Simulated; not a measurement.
Given:

```
CuCl
1.0
    1.89222     1.09248     3.09013
   -1.89222     1.09248     3.09013
    0.00000    -2.18495     3.09013
Cu Cl
1 1
Direct
  0.99150   0.99150   0.99150
  0.24149   0.24149   0.24149
```

The numbers are results of PBEsol, rigid bands (plane waves, PAW, scalar-relativistic), not measurements. Condition of this run: hydrostatic pressure -2 GPa (the target of the relaxation). How the cell was made: cell and atoms relaxed with PBEsol, then loaded as said.

Problem. Predict the electron conductivity mass (n e² τ/σ) at 300 K and light doping, by direction if it differs.

Solution. 0.23 mₑ.

Problem. And the band gap?

Solution. 0.49 eV at this level; semilocal functionals usually fall short of the measured gap.

Rigid bands, one relaxation time for all states, no polarons. Spin-orbit coupling is left out; it splits the top of the valence band, which changes the hole mass and lowers the gap somewhat.
